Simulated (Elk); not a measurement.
# Several settings converged on Dy (P-3m1, 2 atoms in the cell)

```xyz
2
Lattice="1.8040 -3.1246 0.0000 1.8040 3.1246 0.0000 0.0000 0.0000 5.6783" Properties=species:S:1:pos:R:3 pbc="T T T"
Dy     1.8040     1.0415     1.4696
Dy     1.8040    -1.0415     4.2587
```
Moments meant for the start (each program seeds them in its own way; μB, in the order of the atoms Dy Dy): 5.0 5.0.

Base method: PBE, all-electron FP-LAPW, Elk's shipped species files, default APW+lo basis (Elk).

Base settings: xctype = 20; spinpol = true; rgkmax = 7; stype = 3; swidth = 0.00367493 Ha; ngridk = 4 4 2; reducebf = 0.5; nempty = 10 per atom; bfcmt = [[0.0, 0.0, -1.25], [0.0, 0.0, -1.25]].

**The density cutoff**

The second cell is the first with its lattice scaled by 0.98.

The mesh stays at the base's, so the ladder's end is converged at best in this setting alone.

Only quantities that move along the ladder and can be compared are tabulated.

| gmaxvr | free energy less the last step's (meV/atom) | energy of the compressed cell less the first (meV/atom) |
|---|---|---|
| 5 1/bohr | -8.16 | 17.88 |
| 5.6 1/bohr | -2.45 | 20.13 |
| 6.1 1/bohr | -1.41 | 19.17 |
| 7.1 1/bohr | 0.10 | 19.48 |
| 7.9 1/bohr | 0.54 | 18.71 |
| 8.7 1/bohr | -0.31 | 19.44 |
| 10 1/bohr | 0.00 | 19.63 |

Coarsest gmaxvr that holds the energy of the compressed cell less the first within 1 meV/atom of the last step, with all finer ones: 5.6 1/bohr; the step before is off by 1.8 meV/atom.

Coarsest gmaxvr that holds the free energy within 1 meV/atom of the last step, with all finer ones: 7.1 1/bohr; the step before is off by 1.4 meV/atom. This is agreement with 10 1/bohr only, not convergence of the total: in the longer ladder below, the free energy still moves by 2.5 meV/atom between 12 and 24 1/bohr.

The energy difference between the two cells stays within 1 meV/atom of the last step's from 5.6 1/bohr on, the total only from 7.1 1/bohr on: much of the error is common to both cells and cancels.

**The setting gmaxvr**

The mesh stays at the base's, so the ladder's end is converged at best in this setting alone.

Only quantities that move along the ladder and can be compared are tabulated.

| gmaxvr | free energy less the last step's (meV/atom) |
|---|---|
| 8 1/bohr | -2.58 |
| 12 1/bohr | -2.54 |
| 14 1/bohr | -1.67 |
| 16 1/bohr | -1.14 |
| 20 1/bohr | -0.60 |
| 24 1/bohr | 0.00 |

State of the free energy at the end of the ladder: still drifting one way, by 1.1 meV/atom over the last two steps, so the last step is no safe reference.

Two neighbours can agree and both be off: 8 1/bohr and 12 1/bohr differ by 0.04 meV/atom in the free energy, yet lie about 2.5 meV/atom from the last step.

**The setting lmaxapw**

The mesh stays at the base's, so the ladder's end is converged at best in this setting alone.

Only quantities that move along the ladder and can be compared are tabulated.

```csv
lmaxapw,free energy less the last step's (meV/atom)
6,-10.23
7,-4.73
9,-0.96
10,0.03
12,-0.09
14,0.00
```

Coarsest lmaxapw that holds the free energy within 0.5 meV/atom of the last step, with all finer ones: 10; the step before is off by 0.96 meV/atom.

On the base run: the starting cell has typed, rounded lattice constants, without a prior relaxation at this level. Its lattice was rescaled by up to half a per cent. One atom was moved a little off its site on purpose. The magnetic order is the one reached from the typed start; others were not searched systematically. With U or open f shells several self-consistent states can exist. The f electrons are in the valence without U or exact exchange, which can misplace them near the Fermi level. Spin-orbit terms, which matter for f shells, are left out. Values depend on the basis (sphere radii, cutoffs, local orbitals), which need not be converged. Without a gap this mesh is coarse (it stands for a supercell whose shortest vector is 11 Å).

Left out of this page: 2 runs of the series outside the window shown, repeating another row's setting, or not comparable.
